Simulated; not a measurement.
Band offsets of ZnO less GaN at a (11-20) junction, both in the wurtzite type on the lattice of GaN, plain interfaces, from a 7/7 superlattice relaxed at PBE. Every level ran on that geometry; hybrids on coarser meshes.

Methods: PBE (plane waves to 420 eV, PAW); r2SCAN (plane waves to 500 eV, PAW); HSE06 (plane waves to 420 eV, PAW). Geometries and values that name no level are of the first. No spin–orbit coupling; PBE gaps are too small against experiment. Its k-point mesh 4×5×1, Fermi–Dirac width 0.01 eV. HSE06 ran on meshes of its own (4×4×6, 3×3×1); its edges and gaps are taken over the mesh and over extra points off it, mostly where PBE has its edges.

```json
[
 {"level": "PBE", "valence offset (eV)": "-0.42", "conduction offset (eV)": "-1.39", "alignment": "type II"},
 {"level": "r2SCAN", "valence offset (eV)": "-0.51", "conduction offset (eV)": "-1.46", "alignment": "type II"},
 {"level": "HSE06 edges, PBE line-up", "valence offset (eV)": "[?]", "conduction offset (eV)": "[?]", "alignment": "[?]"},
 {"level": "HSE06", "valence offset (eV)": "[?]", "conduction offset (eV)": "[?]", "alignment": "–"}
]
```

Complete the blanks.


- HSE06 edges, PBE line-up, valence offset (eV): -0.87
- HSE06 edges, PBE line-up, conduction offset (eV): -1.38
- HSE06 edges, PBE line-up, alignment: type II
- HSE06, valence offset (eV): -0.93
- HSE06, conduction offset (eV): -1.44

Against the last row, PBE's valence offset differs by +0.51 eV and its conduction offset by +0.05 eV (PBE less that row).
